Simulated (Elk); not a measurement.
Converging the k-point mesh at a smearing width of 0.05 eV: Ta (Im-3m, 1 atom in the cell)

```xyz
1
Lattice="-1.6583 1.6583 1.6583 1.6583 -1.6583 1.6583 1.6583 1.6583 -1.6583" Properties=species:S:1:pos:R:3 pbc="T T T"
Ta     0.0000     0.0000     0.0000
```

Computed with PBE, all-electron FP-LAPW, Elk's shipped species files, APW+lo basis with extra local orbitals (Elk 10.2.4).

Base settings: xctype = 20; rgkmax = 8; stype = 3; swidth = 0.00367493 Ha; ngridk = 7 7 7; gmaxvr = 16 1/bohr; nxlo = 2; lorbcnd = true; rmtscf = 0.91; lmaxi = 2.

In this ladder: swidth = 0.00183747 Ha.

The second cell is the first with its lattice scaled by 0.98.

Only quantities that move along the ladder and can be compared are tabulated.

The starting cell has typed, rounded lattice constants, without a prior relaxation at this level. Its lattice was rescaled by up to half a per cent. Spin polarisation is off. Values depend on the basis (sphere radii, cutoffs, local orbitals), which need not be converged.

```csv
ngridk,free energy less the last step's (meV/atom),energy of the compressed cell less the first (meV/atom)
5 5 5,70.50,73.86
6 6 6,74.83,71.74
7 7 7,-23.98,65.16
9 9 9,15.01,61.40
10 10 10,0.56,73.23
13 13 13,-0.23,65.28
15 15 15,1.45,60.04
18 18 18,-0.43,60.39
22 22 22,0.44,61.48
27 27 27,-0.35,61.27
33 33 33,0.00,61.55
```

Coarsest ngridk that holds the energy of the compressed cell less the first within 1 meV/atom of the last step, with all finer ones: 22 22 22; the step before is off by 1.2 meV/atom.

Coarsest ngridk that holds the free energy within 5 meV/atom of the last step, with all finer ones: 10 10 10; the step before is off by 15 meV/atom.
